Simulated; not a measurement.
Consider this model of amorphous Si30N42 on hcp Ru (0001). The frame is taken from a snapshot of dynamics held at 1440 K (mean kinetic temperature of the stretch 1356 K), run with the CHGNet potential and a short-range wall. N atoms were pushed apart under 1.9 Å during the dynamics, to hinder bonds among them. The film was packed at a set density and make-up, and crystal atoms are held in the hot stages. The stretch lasted under a few ps.

```
Ru8N7Si5
1.0
    8.16420     0.00000     0.00000
    0.00000     9.42721     0.00000
    0.00000     0.00000    19.56420
Ru Si N
48 30 42
Direct
  0.16676   0.08260   0.99353
  0.94438   0.32705   0.00383
  0.15371   0.59663   0.95705
  0.01112   0.82626   0.01749
  0.49806   0.09350   0.98466
  0.34258   0.31821   0.01041
  0.45382   0.58568   0.00344
  0.32110   0.80043   0.99854
  0.80513   0.08861   0.03241
  0.63140   0.36711   0.01281
  0.81941   0.57386   0.00308
  0.67723   0.84637   0.00620
  0.02525   0.20511   0.12498
  0.15979   0.48474   0.08598
  0.02844   0.70710   0.13347
  0.18733   0.95192   0.11432
  0.39313   0.20009   0.11660
  0.51503   0.45102   0.11671
  0.34856   0.70562   0.12079
  0.51129   0.94641   0.10734
  0.69315   0.20291   0.14032
  0.85334   0.46213   0.12651
  0.68990   0.67785   0.12196
  0.84924   0.92495   0.13577
  0.14639   0.09150   0.24849
  0.97957   0.34353   0.23360
  0.19270   0.57540   0.22641
  0.02526   0.85918   0.24974
  0.48160   0.05506   0.23298
  0.31606   0.34970   0.23724
  0.49455   0.58486   0.24024
  0.36371   0.82194   0.24082
  0.84531   0.09918   0.23625
  0.60645   0.30072   0.24019
  0.83432   0.59724   0.24444
  0.71027   0.85958   0.25175
  0.94805   0.19116   0.39336
  0.12065   0.38600   0.34554
  0.00252   0.67489   0.37616
  0.18088   0.92835   0.35898
  0.29601   0.19072   0.35757
  0.45890   0.43673   0.35300
  0.30274   0.65606   0.36308
  0.49422   0.93680   0.38571
  0.62138   0.17897   0.35214
  0.78318   0.43020   0.35208
  0.65429   0.67786   0.36704
  0.81056   0.91168   0.37123
  0.78495   0.14152   0.66118
  0.16513   0.15834   0.63757
  0.80540   0.60225   0.46014
  0.07165   0.56187   0.79237
  0.60201   0.32556   0.45819
  0.86401   0.04981   0.50631
  0.92529   0.33336   0.56770
  0.32677   0.68402   0.67518
  0.70944   0.68977   0.81284
  0.04129   0.09578   0.84792
  0.88721   0.58073   0.66543
  0.46027   0.28199   0.71782
  0.49346   0.01186   0.81278
  0.21112   0.11739   0.47836
  0.78625   0.00430   0.90671
  0.99783   0.79078   0.88065
  0.33968   0.95894   0.71714
  0.35621   0.73567   0.82075
  0.49627   0.77437   0.48114
  0.20507   0.55978   0.48633
  0.02196   0.88360   0.62979
  0.54148   0.44475   0.85315
  0.85211   0.32452   0.76102
  0.32150   0.41933   0.59574
  0.49882   0.13743   0.54121
  0.60851   0.52328   0.57095
  0.66712   0.84186   0.69522
  0.87063   0.41507   0.90300
  0.21256   0.29849   0.84288
  0.10229   0.80853   0.50170
  0.26213   0.50068   0.40843
  0.24347   0.66505   0.75800
  0.74913   0.67095   0.71330
  0.32603   0.90666   0.80048
  0.81329   0.41076   0.46407
  0.43985   0.10144   0.74840
  0.94749   0.45917   0.72238
  0.75138   0.40436   0.83272
  0.29245   0.29172   0.65985
  0.85760   0.78326   0.94702
  0.62355   0.64698   0.51503
  0.07841   0.71568   0.63339
  0.23399   0.76532   0.90320
  0.38788   0.33364   0.79549
  0.61061   0.11189   0.89014
  0.49874   0.34469   0.53887
  0.44570   0.41630   0.93097
  0.91665   0.67968   0.82130
  0.99207   0.18728   0.49691
  0.67844   0.09795   0.57964
  0.29620   0.71595   0.51143
  0.94428   0.90120   0.54592
  0.02911   0.25189   0.79688
  0.82623   0.94921   0.66804
  0.14550   0.41497   0.54056
  0.52344   0.63614   0.85059
  0.12085   0.94392   0.45016
  0.93952   0.93878   0.85035
  0.45267   0.54779   0.63341
  0.13308   0.46619   0.86910
  0.30032   0.08708   0.56251
  0.00175   0.64480   0.46888
  0.16566   0.99563   0.66740
  0.67659   0.27121   0.71324
  0.96696   0.21294   0.63245
  0.80154   0.46209   0.59799
  0.63152   0.86429   0.78343
  0.74552   0.07469   0.41958
  0.24132   0.14760   0.89959
  0.42827   0.09435   0.44976
  0.43184   0.83163   0.66445
  0.95488   0.11518   0.93856
```

These are PBE, scalar-relativistic without spin-orbit coupling (plane waves to 420 eV, PAW) values and carry that method's errors. Sampling: a 2×2×1 Γ-centred mesh; Fermi-Dirac width 0.1 eV; no spin polarisation.

Task: What static pressure (without the ions' kinetic part) does the frame have on this sampling and cutoff?

Result: -0.32 GPa

Task: Predict the force on each atom.

Result: 
```json
[
 {"atom": "Ru1", "Fx": "-1.33", "Fy": "0.27", "Fz": "0.95"},
 {"atom": "Ru2", "Fx": "1.55", "Fy": "-1.59", "Fz": "0.33"},
 {"atom": "Ru3", "Fx": "-1.42", "Fy": "-2.25", "Fz": "1.55"},
 {"atom": "Ru4", "Fx": "0.86", "Fy": "0.43", "Fz": "2.14"},
 {"atom": "Ru5", "Fx": "0.45", "Fy": "-0.87", "Fz": "-0.01"},
 {"atom": "Ru6", "Fx": "-3.12", "Fy": "1.40", "Fz": "-0.06"},
 {"atom": "Ru7", "Fx": "1.39", "Fy": "-1.53", "Fz": "0.15"},
 {"atom": "Ru8", "Fx": "-0.04", "Fy": "4.76", "Fz": "0.79"},
 {"atom": "Ru9", "Fx": "0.35", "Fy": "-0.12", "Fz": "0.06"},
 {"atom": "Ru10", "Fx": "2.97", "Fy": "-1.70", "Fz": "-1.34"},
 {"atom": "Ru11", "Fx": "0.72", "Fy": "2.45", "Fz": "-1.28"},
 {"atom": "Ru12", "Fx": "-0.67", "Fy": "-0.07", "Fz": "-0.17"},
 {"atom": "Ru13", "Fx": "0.89", "Fy": "-0.79", "Fz": "-0.33"},
 {"atom": "Ru14", "Fx": "0.11", "Fy": "-0.99", "Fz": "0.65"},
 {"atom": "Ru15", "Fx": "-1.03", "Fy": "-0.43", "Fz": "1.28"},
 {"atom": "Ru16", "Fx": "0.38", "Fy": "0.19", "Fz": "0.69"},
 {"atom": "Ru17", "Fx": "-2.03", "Fy": "-2.09", "Fz": "0.86"},
 {"atom": "Ru18", "Fx": "-1.55", "Fy": "0.03", "Fz": "1.26"},
 {"atom": "Ru19", "Fx": "0.16", "Fy": "-1.31", "Fz": "1.18"},
 {"atom": "Ru20", "Fx": "0.02", "Fy": "0.50", "Fz": "-0.40"},
 {"atom": "Ru21", "Fx": "-0.01", "Fy": "-0.53", "Fz": "-2.92"},
 {"atom": "Ru22", "Fx": "0.32", "Fy": "-1.82", "Fz": "0.08"},
 {"atom": "Ru23", "Fx": "-0.70", "Fy": "1.53", "Fz": "0.66"},
 {"atom": "Ru24", "Fx": "-0.09", "Fy": "0.42", "Fz": "-0.43"},
 {"atom": "Ru25", "Fx": "1.73", "Fy": "1.27", "Fz": "0.26"},
 {"atom": "Ru26", "Fx": "-0.52", "Fy": "1.10", "Fz": "0.46"},
 {"atom": "Ru27", "Fx": "-2.08", "Fy": "1.82", "Fz": "-0.18"},
 {"atom": "Ru28", "Fx": "-1.10", "Fy": "-2.17", "Fz": "-0.46"},
 {"atom": "Ru29", "Fx": "0.56", "Fy": "0.54", "Fz": "0.36"},
 {"atom": "Ru30", "Fx": "-0.51", "Fy": "-1.27", "Fz": "-0.42"},
 {"atom": "Ru31", "Fx": "2.01", "Fy": "0.53", "Fz": "0.03"},
 {"atom": "Ru32", "Fx": "-0.98", "Fy": "0.75", "Fz": "0.44"},
 {"atom": "Ru33", "Fx": "-0.01", "Fy": "-0.30", "Fz": "0.98"},
 {"atom": "Ru34", "Fx": "1.82", "Fy": "3.25", "Fz": "2.41"},
 {"atom": "Ru35", "Fx": "0.13", "Fy": "0.60", "Fz": "0.03"},
 {"atom": "Ru36", "Fx": "-2.21", "Fy": "-1.39", "Fz": "-0.14"},
 {"atom": "Ru37", "Fx": "1.07", "Fy": "0.14", "Fz": "-2.16"},
 {"atom": "Ru38", "Fx": "-0.19", "Fy": "1.90", "Fz": "-0.61"},
 {"atom": "Ru39", "Fx": "-1.37", "Fy": "1.86", "Fz": "-8.01"},
 {"atom": "Ru40", "Fx": "0.07", "Fy": "-0.88", "Fz": "-3.04"},
 {"atom": "Ru41", "Fx": "1.01", "Fy": "-2.18", "Fz": "0.85"},
 {"atom": "Ru42", "Fx": "1.13", "Fy": "-1.78", "Fz": "0.70"},
 {"atom": "Ru43", "Fx": "1.88", "Fy": "7.62", "Fz": "-5.00"},
 {"atom": "Ru44", "Fx": "-0.96", "Fy": "-1.23", "Fz": "0.15"},
 {"atom": "Ru45", "Fx": "-0.18", "Fy": "0.48", "Fz": "-0.14"},
 {"atom": "Ru46", "Fx": "1.38", "Fy": "-1.08", "Fz": "-1.47"},
 {"atom": "Ru47", "Fx": "-0.75", "Fy": "0.67", "Fz": "-1.86"},
 {"atom": "Ru48", "Fx": "2.01", "Fy": "-0.65", "Fz": "-2.17"},
 {"atom": "Si49", "Fx": "-1.71", "Fy": "-2.97", "Fz": "-2.45"},
 {"atom": "Si50", "Fx": "1.86", "Fy": "-0.55", "Fz": "-2.67"},
 {"atom": "Si51", "Fx": "-3.49", "Fy": "-2.03", "Fz": "-0.22"},
 {"atom": "Si52", "Fx": "-0.86", "Fy": "-0.33", "Fz": "-0.77"},
 {"atom": "Si53", "Fx": "0.87", "Fy": "1.99", "Fz": "-2.78"},
 {"atom": "Si54", "Fx": "-2.91", "Fy": "-1.22", "Fz": "0.16"},
 {"atom": "Si55", "Fx": "2.93", "Fy": "0.61", "Fz": "-4.98"},
 {"atom": "Si56", "Fx": "-2.06", "Fy": "-1.62", "Fz": "-1.34"},
 {"atom": "Si57", "Fx": "-0.70", "Fy": "2.48", "Fz": "-4.00"},
 {"atom": "Si58", "Fx": "1.62", "Fy": "0.37", "Fz": "3.06"},
 {"atom": "Si59", "Fx": "0.35", "Fy": "0.40", "Fz": "-0.94"},
 {"atom": "Si60", "Fx": "-1.02", "Fy": "-2.88", "Fz": "2.08"},
 {"atom": "Si61", "Fx": "4.63", "Fy": "-1.57", "Fz": "6.50"},
 {"atom": "Si62", "Fx": "-0.68", "Fy": "-1.70", "Fz": "-0.25"},
 {"atom": "Si63", "Fx": "-1.68", "Fy": "0.49", "Fz": "2.06"},
 {"atom": "Si64", "Fx": "3.25", "Fy": "-3.41", "Fz": "2.44"},
 {"atom": "Si65", "Fx": "-2.24", "Fy": "-0.59", "Fz": "-2.08"},
 {"atom": "Si66", "Fx": "-0.64", "Fy": "0.40", "Fz": "4.16"},
 {"atom": "Si67", "Fx": "-1.20", "Fy": "-0.24", "Fz": "-1.95"},
 {"atom": "Si68", "Fx": "-2.97", "Fy": "-1.57", "Fz": "1.00"},
 {"atom": "Si69", "Fx": "-3.23", "Fy": "1.79", "Fz": "1.01"},
 {"atom": "Si70", "Fx": "-2.14", "Fy": "-1.05", "Fz": "-0.05"},
 {"atom": "Si71", "Fx": "-1.21", "Fy": "1.66", "Fz": "0.76"},
 {"atom": "Si72", "Fx": "-0.59", "Fy": "-2.30", "Fz": "-1.13"},
 {"atom": "Si73", "Fx": "-1.34", "Fy": "0.31", "Fz": "-1.03"},
 {"atom": "Si74", "Fx": "0.17", "Fy": "-3.43", "Fz": "2.51"},
 {"atom": "Si75", "Fx": "0.20", "Fy": "-1.54", "Fz": "1.83"},
 {"atom": "Si76", "Fx": "1.51", "Fy": "1.66", "Fz": "1.99"},
 {"atom": "Si77", "Fx": "1.42", "Fy": "1.23", "Fz": "1.57"},
 {"atom": "Si78", "Fx": "-1.02", "Fy": "-1.63", "Fz": "0.52"},
 {"atom": "N79", "Fx": "-0.04", "Fy": "-5.07", "Fz": "2.45"},
 {"atom": "N80", "Fx": "-1.34", "Fy": "-3.00", "Fz": "-1.47"},
 {"atom": "N81", "Fx": "-1.92", "Fy": "1.10", "Fz": "-1.47"},
 {"atom": "N82", "Fx": "-1.02", "Fy": "-0.03", "Fz": "0.91"},
 {"atom": "N83", "Fx": "-2.38", "Fy": "-0.27", "Fz": "1.01"},
 {"atom": "N84", "Fx": "-0.35", "Fy": "3.50", "Fz": "-6.37"},
 {"atom": "N85", "Fx": "3.86", "Fy": "2.00", "Fz": "1.46"},
 {"atom": "N86", "Fx": "-1.70", "Fy": "-0.17", "Fz": "-0.69"},
 {"atom": "N87", "Fx": "1.95", "Fy": "1.64", "Fz": "0.50"},
 {"atom": "N88", "Fx": "-1.18", "Fy": "-1.85", "Fz": "-0.15"},
 {"atom": "N89", "Fx": "1.73", "Fy": "1.73", "Fz": "-0.60"},
 {"atom": "N90", "Fx": "0.53", "Fy": "-3.68", "Fz": "1.37"},
 {"atom": "N91", "Fx": "-1.51", "Fy": "-0.73", "Fz": "-3.26"},
 {"atom": "N92", "Fx": "2.32", "Fy": "3.72", "Fz": "1.60"},
 {"atom": "N93", "Fx": "-0.55", "Fy": "-2.68", "Fz": "-2.69"},
 {"atom": "N94", "Fx": "-0.30", "Fy": "1.69", "Fz": "1.24"},
 {"atom": "N95", "Fx": "1.94", "Fy": "0.15", "Fz": "1.26"},
 {"atom": "N96", "Fx": "1.92", "Fy": "-1.78", "Fz": "0.39"},
 {"atom": "N97", "Fx": "0.96", "Fy": "1.00", "Fz": "1.28"},
 {"atom": "N98", "Fx": "1.31", "Fy": "0.81", "Fz": "-0.96"},
 {"atom": "N99", "Fx": "-0.16", "Fy": "0.55", "Fz": "0.44"},
 {"atom": "N100", "Fx": "1.06", "Fy": "-0.76", "Fz": "1.53"},
 {"atom": "N101", "Fx": "-0.45", "Fy": "-3.94", "Fz": "0.51"},
 {"atom": "N102", "Fx": "-0.19", "Fy": "1.21", "Fz": "1.26"},
 {"atom": "N103", "Fx": "1.32", "Fy": "1.18", "Fz": "2.26"},
 {"atom": "N104", "Fx": "1.93", "Fy": "-1.64", "Fz": "-1.50"},
 {"atom": "N105", "Fx": "1.36", "Fy": "3.00", "Fz": "0.28"},
 {"atom": "N106", "Fx": "-0.91", "Fy": "4.97", "Fz": "-3.13"},
 {"atom": "N107", "Fx": "-2.25", "Fy": "-0.45", "Fz": "0.13"},
 {"atom": "N108", "Fx": "-1.75", "Fy": "0.49", "Fz": "-2.13"},
 {"atom": "N109", "Fx": "-1.75", "Fy": "2.37", "Fz": "0.00"},
 {"atom": "N110", "Fx": "3.78", "Fy": "1.11", "Fz": "6.49"},
 {"atom": "N111", "Fx": "-0.35", "Fy": "-1.47", "Fz": "2.79"},
 {"atom": "N112", "Fx": "2.28", "Fy": "-1.22", "Fz": "-1.26"},
 {"atom": "N113", "Fx": "-0.11", "Fy": "0.53", "Fz": "0.21"},
 {"atom": "N114", "Fx": "-0.70", "Fy": "2.79", "Fz": "1.65"},
 {"atom": "N115", "Fx": "0.32", "Fy": "0.49", "Fz": "1.10"},
 {"atom": "N116", "Fx": "2.20", "Fy": "-0.71", "Fz": "3.50"},
 {"atom": "N117", "Fx": "-1.18", "Fy": "0.91", "Fz": "-3.97"},
 {"atom": "N118", "Fx": "-0.25", "Fy": "0.82", "Fz": "0.64"},
 {"atom": "N119", "Fx": "2.99", "Fy": "1.65", "Fz": "0.80"},
 {"atom": "N120", "Fx": "-0.63", "Fy": "1.76", "Fz": "0.92"}
]
```
(forces in eV/Å)
